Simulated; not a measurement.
# A computed series for BN: thickness series

The parent structure is BN in the zinc blende structure (space group F-43m, No. 216; a = 3.605 Å). Axes: x, y, z lie along the cube axes.

Free-standing slabs (2 atom(s) a layer) normal to [110] with 15 Å of vacuum; in-plane cell held at bulk, atoms relaxed. The two thinnest don't stay zinc blende: 1 layer becomes straight chains of alternating B and N, and 2 layers become one corrugated sheet in which every atom has three neighbours, so its excess energy is not that of two zinc blende faces.

Level of theory: PBEsol (plane waves to 420 eV, PAW, spin-orbit coupling left out), earlier PAW set.

Notes on the quantities. excess energy per area of both faces: slab less bulk energy over the cell's area: twice a surface energy.

```json
[
 {"case": "base", "thickness between the outermost nuclei": "–", "band gap": "4.29 eV", "excess energy per area of both faces": "–", "shortest interatomic distance": "1.561 Å", "smallest direct gap": "8.80 eV"},
 {"case": "1 layer", "thickness between the outermost nuclei": "–", "band gap": "2.96 eV", "excess energy per area of both faces": "–", "shortest interatomic distance": "1.275 Å", "smallest direct gap": "3.26 eV"},
 {"case": "2 layers", "thickness between the outermost nuclei": "1.07 Å", "band gap": "4.34 eV", "excess energy per area of both faces": "3.25 J/m²", "shortest interatomic distance": "1.407 Å", "smallest direct gap": "5.10 eV"},
 {"case": "3 layers", "thickness between the outermost nuclei": "2.61 Å", "band gap": "0.39 eV", "excess energy per area of both faces": "6.81 J/m²", "shortest interatomic distance": "1.452 Å", "smallest direct gap": "0.59 eV"},
 {"case": "4 layers", "thickness between the outermost nuclei": "3.80 Å", "band gap": "2.45 eV", "excess energy per area of both faces": "6.11 J/m²", "shortest interatomic distance": "1.455 Å", "smallest direct gap": "3.22 eV"},
 {"case": "5 layers", "thickness between the outermost nuclei": "5.10 Å", "band gap": "2.14 eV", "excess energy per area of both faces": "6.35 J/m²", "shortest interatomic distance": "1.453 Å", "smallest direct gap": "2.51 eV"},
 {"case": "6 layers", "thickness between the outermost nuclei": "6.37 Å", "band gap": "2.36 eV", "excess energy per area of both faces": "6.29 J/m²", "shortest interatomic distance": "1.453 Å", "smallest direct gap": "3.00 eV"},
 {"case": "7 layers", "thickness between the outermost nuclei": "7.64 Å", "band gap": "2.22 eV", "excess energy per area of both faces": "6.31 J/m²", "shortest interatomic distance": "1.453 Å", "smallest direct gap": "2.63 eV"}
]
```

The excess energy carries the mismatch between the slab's and the bulk's meshes. Whether these cells are dynamically stable was not tested.

The program is a first-principles code.
